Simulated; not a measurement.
**How the formation enthalpy of L1₂ (Cu3Au-type) Pt3Co moves with the method**

The enthalpy is taken against ferromagnetic hcp Co and fcc Pt. No measured value is used here.

```json
[
 {"level (code)": "LDA", "value (eV/atom)": "-0.036"},
 {"level (code)": "PBE", "value (eV/atom)": "-0.060"},
 {"level (code)": "B3LYP (VWN-RPA form)", "value (eV/atom)": "-0.361"},
 {"level (code)": "r²SCANh", "value (eV/atom)": "-0.290"}
]
```

Spin-polarised runs: LDA (parallel moments), PBE (parallel moments), B3LYP (VWN-RPA form) (parallel moments), r²SCANh (parallel moments). Density-functional levels without +SOC have no spin–orbit coupling, which shifts binding energies of heavy elements. Each level is taken at its own relaxed cell. Cutoffs and k meshes differ between the levels. The program's density-functional and Hartree–Fock values are scalar-relativistic unless marked +SOC, with PAW data made under PBE.

The program is a first-principles code.
